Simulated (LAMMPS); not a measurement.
Consider a symmetric tilt boundary about [1-10] in Al (fcc), boundary plane (112) of one grain on (-1-12) of the other (0 K).

Level of theory: classical force field (static), pair style eam/alloy, file Al_zhou.eam.alloy (LAMMPS).

Starting crystal:

Al is modelled in the cubic space group Fm-3m (No. 225), the fcc (Cu type) structure, Pearson symbol cF4. Cell: a = 4.0817 Å, b = 4.0817 Å, c = 4.0817 Å, α = 90.00°, β = 90.00°, γ = 90.00°. Al on 4a has 12 Al at 2.886 Å (cuboctahedral). (Neighbours: up to the widest gap in distance over summed covalent radii, below 1.35, at either atom.)

### Question
Predict the largest excess energy of an atom, the boundary energy (lowest found), the disorientation (full cubic symmetry).

### Answer
largest excess energy of an atom: 0.11 eV; boundary energy (lowest found): 0.274 J/m²; disorientation (full cubic symmetry): 60.00 °.
